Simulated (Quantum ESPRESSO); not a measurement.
A user runs Quantum ESPRESSO on a (001) slab of TaC (cut from a parent of space group no. 225; 8 atoms in the cell) and asks whether the run is sound. The aim is a self-consistent single point with DFT, PBE, plane waves, GBRV 1.5 ultrasoft (PBE) pseudopotentials.

Cell that was meant: a = 3.1039 Å, b = 4.3896 Å, c = 20.7016 Å, α = 90.00°, β = 90.00°, γ = 135.00°.

Part of the input:

```fortran
  occupations = 'smearing'
  smearing = 'gauss'
  degauss = 0.0073499
  tot_charge = -1
/
&electrons
  conv_thr = 1.0d-10
```

Log, with long lists cut:

```
     Message from routine setup:
     using ibrav=0 with symmetry is DISCOURAGED, use correct ibrav instead
     G-vector sticks info
   [... lines left out ...]
        k(    2) = (   0.0000000   0.1250000   0.0000000), wk =   0.1250000
        k(    3) = (   0.0000000   0.2500000   0.0000000), wk =   0.1250000
   [... 12 lines left out ...]

     Dense  grid:   130131 G-vectors     FFT dimensions: (  36,  48, 225)

     Smooth grid:    46073 G-vectors     FFT dimensions: (  24,  36, 160)

     Initial potential from superposition of free atoms

     starting charge      67.9954, renormalised to      69.0000

     negative rho (up, down):  3.826E-01 0.000E+00
     Self-consistent Calculation

     iteration #  1     ecut=    40.00 Ry     beta= 0.30

     negative rho (up, down):  8.750E-01 0.000E+00

     total energy              =    -598.03952681 Ry
     estimated scf accuracy    <     361.02086825 Ry

     iteration #  2     ecut=    40.00 Ry     beta= 0.30

     negative rho (up, down):  8.598E-01 0.000E+00

     total energy              =    -614.20598857 Ry
     estimated scf accuracy    <      10.24568252 Ry

     iteration #  3     ecut=    40.00 Ry     beta= 0.30

     negative rho (up, down):  7.917E-01 0.000E+00

     total energy              =    -612.98490501 Ry
     estimated scf accuracy    <       6.16726576 Ry

   [... 37 blocks of this kind left out ...]

     iteration # 41     ecut=    40.00 Ry     beta= 0.30

     negative rho (up, down):  3.985E-01 0.000E+00

     total energy              =    -613.09087222 Ry
     estimated scf accuracy    <          2.0E-10 Ry

     iteration # 42     ecut=    40.00 Ry     beta= 0.30

     negative rho (up, down):  3.985E-01 0.000E+00
     End of self-consistent calculation

     the Fermi energy is     7.5576 ev

!    total energy              =    -613.09087223 Ry
     estimated scf accuracy    <          9.7E-11 Ry
     smearing contrib. (-TS)   =      -0.00198906 Ry
     internal energy E=F+TS    =    -613.08888317 Ry

     convergence has been achieved in  42 iterations

     negative rho (up, down):  3.985E-01 0.000E+00

     Forces acting on atoms (cartesian axes, Ry/au):

     atom    1 type  1   force =     0.00000000    0.00000000   -0.03756115
     atom    2 type  1   force =     0.00000000    0.00000000   -0.05335975
     atom    3 type  1   force =     0.00000000   -0.00000000    0.05335975
     atom    4 type  1   force =     0.00000000    0.00000000    0.03756115
   [... lines left out ...]
     Total force =     0.138479     Total SCF correction =     0.000021
   [... lines left out ...]

     negative rho (up, down):  3.985E-01 0.000E+00
          total   stress  (Ry/bohr**3)                   (kbar)     P=       84.19
   0.00065349   0.00000000   0.00000000           96.13        0.00        0.00
   0.00000000   0.00065349   0.00000000            0.00       96.13        0.00
   0.00000000   0.00000000   0.00041003            0.00        0.00       60.32

   JOB DONE.
```

Is anything amiss in this input, and did it matter?

The run is not sound. The fault is an unintended net charge. A charged periodic cell changes the electron count and is neutralised by a uniform background, so energy, forces and pressure belong to another system. To fix it, remove the charge. The run converged in 42 iterations without an error; against the sound input the largest force goes from 2.009 to 1.872 eV/Å. The full log also holds: “c_bands:  1 eigenvalues not converged”.

An input that runs soundly differs in these lines (not the only fix; some lines may just follow from the change or write a value another way):
```diff
-  tot_charge = -1
```

With that input, the run converged in 33 iterations: free energy E − TS -8349.1035 eV; Fermi level (on the code's own zero) 7.04 eV; pressure averaged over the cell with its vacuum 0.64 GPa; largest force (vector length) 2.009 eV/Å (DFT, PBE, plane waves, GBRV 1.5 ultrasoft (PBE) pseudopotentials).

On the sound input: the starting cell comes from a database of computed structures (which also holds hypothetical and non-ambient phases and stackings), without a prior relaxation at this level. The slab is cut from that crystal, and its faces are unrelaxed. Its lattice was rescaled in the plane by a random factor within 2.5 % of one. Spin-orbit coupling is off. Spin polarisation is off. Forces in this geometry exceed 1 eV/Å.
